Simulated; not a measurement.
Terminations of the (111) face of rock-salt TaC against the chemical potential of C. Δμ(C) runs from -1.19 eV (Ta-rich) to 0 (C-rich), a span set by the bulk's formation energy; reservoirs: graphite, bcc Ta. Values are surface energies in J/m², without vibrational terms. Labels give the top and bottom planes; other terminations than these are not in the comparison.

All values below come from PBE (plane waves to 420 eV, PAW).

Terminations: C / C (excess 1 C); Ta / Ta (excess 1 Ta).

Task: Which termination is lowest at each limit, and at what surface energy?

Result: Ta-rich: Ta / Ta (excess 1 Ta), 1.92 J/m²; C-rich: Ta / Ta (excess 1 Ta), 3.03 J/m².
